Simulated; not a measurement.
A run: PbTiO3 with a change (x(S) = 0.667, 10 atoms, P4/mmm); r2SCAN (PAW, no spin-orbit coupling).

Input:

Input:
```yaml
crystal:
  lattice:
    - [4.3556633934, 0, 0]
    - [0, 4.3556633934, 0]
    - [0, 0, 9.903217832]
  atoms:
    - { symbol: Pb, position: [0, 0, 0.6879718825] }
    - { symbol: Pb, position: [0, 0, 0.3120281175] }
    - { symbol: Ti, position: [0.5, 0.5, 0] }
    - { symbol: Ti, position: [0.5, 0.5, 0.5] }
    - { symbol: S, position: [0, 0.5, 0] }
    - { symbol: O, position: [0, 0.5, 0.5] }
    - { symbol: S, position: [0.5, 0.5, 0.7391095426] }
    - { symbol: S, position: [0.5, 0.5, 0.2608904574] }
    - { symbol: S, position: [0.5, 0, 0] }
    - { symbol: O, position: [0.5, 0, 0.5] }
basis: { ecutwfc: 500, ecutrho_ratio: 4, xc_grid: 4, fft_grid_basis: typed }
kpoints: { mp_grid: { grid: [11, 11, 5] } }
hamiltonian:
  xc: r2scan
  dispersion: none
  pseudopotentials: { kind: paw }
scf: { occupations: { method: fermi_dirac, width: 0.05 }, convergence: { dr2_threshold: 0.000000001 } }
output: { forces: true, stress: true }
checkpoint: { write: state.ck, write_every: 1000 }
```

Output (explanatory and most iteration lines left out):

```
Pseudopotential: Pb, paw, valence charge 14
Pseudopotential: Ti, paw, valence charge 12
Pseudopotential: S, paw, valence charge 6
Pseudopotential: O, paw, valence charge 6
Crystal: 10 atoms, lattice volume = 187.882 Å³
Basis set: ecut = 500 eV, 4757 PW (Γ), exchange–correlation on 128×128×300 points (64 copies of the dense FFT grid, shifted against one another)
Bands: 54, of which v1, the nominal top of the filled ones, is band 44 counted from 1 (43 counted from 0)
Symmetry: 16 space group operations
Space group: P4/mmm (ITA 123), of the structure as read, at distance tolerance 5.7e-5 Å
k-points: 63 of 605
Functional: x = r2scan, c = r2scan; τ floored in thin density (d = 2e-4 eV/Å³)
SCF iter   1: F=—  HF=-33618.169957 eV  |F-HF|=—  |Δ(HF+E_count)|=         —  Δρ=2.06e-2  dr2=1.52e0  dr2_τ=2.00e-1  ethr=1.77e-3  ⟨swp⟩=6.1  Hψ=13589  notcnv=0
SCF iter   2: F=—  HF=-33618.164360 eV  |F-HF|=—  |Δ(HF+E_count)|=   5.60e-3  Δρ=1.20e-2  dr2=2.93e-1  dr2_τ=5.56e-2  ethr=1.73e-3  ⟨swp⟩=3.5  Hψ=6849  notcnv=0  defer=61
SCF 1 converged in 15 iterations: F = -33618.129529 eV  dr2 = 1.03e-10
SCF converged after 15 iterations
Free energy (F): -33618.129529 eV
Internal energy: -33618.108038 eV  (E = F + TS)
E sigma→0 (E₀):  -33618.118783 eV
Entropy (-TS):   -0.021491 eV (-2.149 meV/atom)
Fermi energy:    9.277192 eV
--- Forces (eV/Å), atoms counted from 1 ---
  atom   1  Pb     0.00000000     0.00000000     0.00006977
  atom   2  Pb     0.00000000     0.00000000    -0.00006977
  atom   3  Ti     0.00000000    -0.00000000     0.00000000
  atom   4  Ti     0.00000000     0.00000000     0.00000000
  atom   5  S      0.00000000     0.00000000     0.00000000
  atom   6  O      0.00000000    -0.00000000     0.00000000
  atom   7  S      0.00000000     0.00000000     0.00123793
  atom   8  S      0.00000000     0.00000000    -0.00123793
  atom   9  S     -0.00000000     0.00000000     0.00000000
  atom  10  O     -0.00000000     0.00000000     0.00000000
--- Stress (GPa, compression-positive) ---
       -0.005390       0.000000       0.000000
        0.000000      -0.005390       0.000000
        0.000000       0.000000       0.009592
  P = ⅓ Tr σ = -0.0004 GPa (-0.004 kbar)
```

Each cell is one ordered arrangement of few atoms, which overstates ordering effects compared with a random alloy. Whether these cells are dynamically stable was not tested. No Hubbard U is applied, and correlation can decide whether such a compound is a metal. All final runs are without spin polarisation. The cell was made from PbTiO3 by this change: x(S) = 0.667, 10 atoms, P4/mmm. Many cubic perovskites are stable only at high temperature; tilts and polar distortions were not tested.
